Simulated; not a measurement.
A structure of fcc Al (0 0 1) on ceria (1 1 1) (film strained to the substrate, started from cuts of the bulks and a machine-learned relaxation; slabs Ce12O30 and Al30, which can lie off the formulas) off equilibrium:

```xyz
72
Lattice="10.2231 0.0000 0.0466 0.7302 3.7944 -0.0214 0.1287 -1.6606 28.4606" Properties=species:S:1:pos:R:3 pbc="T T T"
Ce    10.3006     0.3193     3.4866
Ce     7.3268     2.8614     3.5333
Ce     3.6024     1.6349     3.3001
Ce     8.0540     0.7711     6.6235
Ce     5.0889     3.3162     6.4941
Ce     1.4666     2.0475     6.5405
Ce     5.8067     1.2256     9.6545
Ce     2.1745    -0.0346     9.6916
Ce     9.5043     2.4893     9.7627
Ce     3.5623     1.6791    12.7906
Ce    10.2688     0.4170    12.9768
Ce     7.2660     2.9417    12.7236
O      2.1418    -0.0450     2.5985
O      9.4954     2.3851     2.4063
O      6.0457     1.1325     2.3807
O      4.1628     1.8170     0.5988
O      9.2826     0.3787     0.4017
O      7.4238     2.4658     0.3547
O     10.2470     0.3529     5.7735
O      7.3058     2.8750     5.7482
O      3.6451     1.6258     5.6271
O      1.4207     2.0452     4.1294
O      8.0680     0.7418     4.1973
O      5.1714     3.2910     4.0436
O      8.0400     0.7933     8.9637
O      4.3655    -0.4660     8.9140
O      1.4397     2.0716     8.9134
O      9.4967     2.4703     7.3646
O      5.8228     1.2083     7.3154
O      2.2013    -0.0547     7.3181
O      5.7873     1.2358    12.0800
O      2.2279    -0.0252    12.1025
O      9.4189     2.5319    12.2124
O      7.2838     2.9128    10.5088
O      3.6159     1.6610    10.5025
O     10.2215     0.3954    10.6535
O      4.5452     1.3948    15.8789
O      9.8380     0.8385    15.6838
O      7.0479     2.6617    15.9115
O      4.3543    -0.4837    13.8751
O      1.5059     2.1140    13.6206
O      7.8200     0.8758    13.9013
Al     1.2140     1.3267    19.2080
Al     2.8250    -0.9404    19.1989
Al     5.1300     0.4980    19.2392
Al     7.4832     1.8817    19.4069
Al     9.1494    -0.2677    19.1325
Al     0.7054     0.0997    16.8562
Al     3.0263     1.5656    16.8786
Al     5.2987     3.0917    15.5798
Al     6.9985    -0.2870    17.4396
Al     8.1141     1.1721    15.6298
Al     1.1088     1.3878    23.3867
Al     2.6875    -0.8802    23.4243
Al     4.9869     0.6073    23.4292
Al     7.3550     2.0423    23.3568
Al     9.0110    -0.1741    23.4176
Al     0.8207    -0.5611    21.2703
Al     3.1362     0.9597    21.2976
Al     4.7092    -1.3528    21.3235
Al     7.0675     0.0909    21.3819
Al     9.4641     1.6791    21.2822
Al     1.3867     2.0887    27.7916
Al     2.9593    -0.1308    27.8972
Al     6.0103    -0.1817    29.1042
Al     7.2215     1.8078    27.2934
Al     9.3384     0.5757    29.1431
Al     0.6879    -0.4508    25.4652
Al     3.0240     1.0669    25.5137
Al     4.5791    -1.2719    25.5495
Al     6.9364     0.1259    25.3242
Al     9.3053     1.7431    25.5098
```

Computed with PBE (plane waves to 420 eV, PAW). Scalar-relativistic, without spin–orbit coupling; the runs are not spin-polarised; cerium has no Hubbard term. Its k-point mesh 3×7×1, Fermi–Dirac width 0.05 eV.

Q: What forces act on the atoms (eV/Å, in the order given), and what is the pressure?

A: 
```csv
atom,Fx,Fy,Fz
Ce1,-0.143,0.010,-0.152
Ce2,0.165,0.021,-0.303
Ce3,0.002,0.001,-0.153
Ce4,0.008,0.011,-0.107
Ce5,0.009,-0.002,0.030
Ce6,-0.003,0.005,-0.056
Ce7,-0.004,0.012,0.105
Ce8,0.005,0.003,0.051
Ce9,-0.013,0.001,-0.026
Ce10,0.133,-0.049,0.148
Ce11,0.012,0.002,0.179
Ce12,-0.151,0.065,0.309
O13,-0.046,0.024,0.114
O14,-0.029,-0.100,0.049
O15,-0.015,0.027,-0.145
O16,-0.591,-0.102,-0.310
O17,0.506,-0.411,-0.255
O18,-0.102,0.350,0.132
O19,0.001,-0.003,0.055
O20,-0.007,0.003,0.060
O21,0.008,0.004,0.135
O22,0.007,0.011,0.026
O23,0.049,-0.010,0.161
O24,-0.021,-0.013,0.028
O25,0.007,-0.003,-0.025
O26,-0.002,0.002,-0.034
O27,-0.003,-0.003,-0.036
O28,0.002,0.003,0.029
O29,-0.008,0.000,0.024
O30,-0.001,0.003,0.036
O31,-0.036,0.009,-0.155
O32,-0.009,0.015,-0.027
O33,0.042,-0.028,-0.035
O34,0.003,0.000,-0.071
O35,0.004,-0.004,-0.046
O36,-0.005,0.006,-0.136
O37,-0.657,-0.230,0.260
O38,0.425,-0.272,0.314
O39,0.178,0.291,-0.119
O40,-0.036,-0.092,-0.064
O41,0.070,0.005,-0.101
O42,0.040,0.032,0.140
Al43,0.180,0.010,-0.038
Al44,0.032,0.015,0.186
Al45,-0.080,-0.055,-0.069
Al46,-0.073,0.219,-0.069
Al47,-0.015,-0.055,0.128
Al48,-0.258,0.184,-0.557
Al49,0.045,-0.011,0.236
Al50,0.122,0.148,-0.163
Al51,-0.254,0.271,0.438
Al52,0.189,-0.308,-0.485
Al53,0.007,0.023,-0.183
Al54,0.018,-0.039,-0.099
Al55,0.023,-0.080,-0.189
Al56,0.025,-0.049,-0.022
Al57,-0.024,-0.010,-0.063
Al58,0.003,-0.012,0.133
Al59,0.006,0.063,0.140
Al60,0.009,0.010,0.073
Al61,-0.057,-0.021,-0.003
Al62,-0.051,-0.067,0.232
Al63,-0.106,-0.018,-0.122
Al64,0.389,-0.007,0.429
Al65,-0.216,-0.224,0.543
Al66,0.415,0.124,-0.531
Al67,-0.003,0.166,0.156
Al68,-0.007,0.054,-0.180
Al69,-0.073,0.033,-0.156
Al70,-0.152,-0.003,0.008
Al71,0.063,0.124,0.119
Al72,0.045,-0.082,0.082
```

Pressure: -0.15 GPa.
